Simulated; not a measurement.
# VO2: alloy series

Take VO$_{2}$ in the rutile structure (space group P4_2/mnm, No. 136; a = 4.584 Å, c = 2.839 Å; ferromagnetic) as the base.

The other end (x = 1) is CrO2 in the rutile structure (space group P4_2/mnm, No. 136; ferromagnetic): 9.62 Å³/atom, gap zero.

Cr replaces a fraction x of V; each row is one arrangement (x, atoms in the cell, starting space group or random), fully relaxed.

Levels (PAW): PBE (420 eV, no spin-orbit coupling); r2SCAN (500 eV, no SOC).

The base cell above is that of PBE; each level relaxes its own structures.

| case | band gap, PBE | band gap, r2SCAN |
|---|---|---|
| x(Cr) = 0.25, 12 atoms, Immm | zero | zero |
| x(Cr) = 0.5, 12 atoms, P-42_1m | zero | 0.29 eV |
| x(Cr) = 0.5, 12 atoms, Pmn2_1 | zero | zero |

PBE leaves all three cells without a gap, while r2SCAN opens one of 0.29 eV in the P-42_1m arrangement only. At x = 0.5 the r2SCAN gap thus depends on how V and Cr are arranged.

Each cell is one ordered arrangement of few atoms, which overstates ordering effects compared with a random alloy. Whether these cells are dynamically stable was not tested. No Hubbard U is applied and the magnetic state is the run's own (V3CrO8 ferromagnetic; CrO2 ferromagnetic; VCrO4 ferromagnetic); only ferromagnetic order is shown here, and another magnetic order could change the gaps and moments. A zero or small gap of VCrO4 can be the functional's error rather than a property of the material.
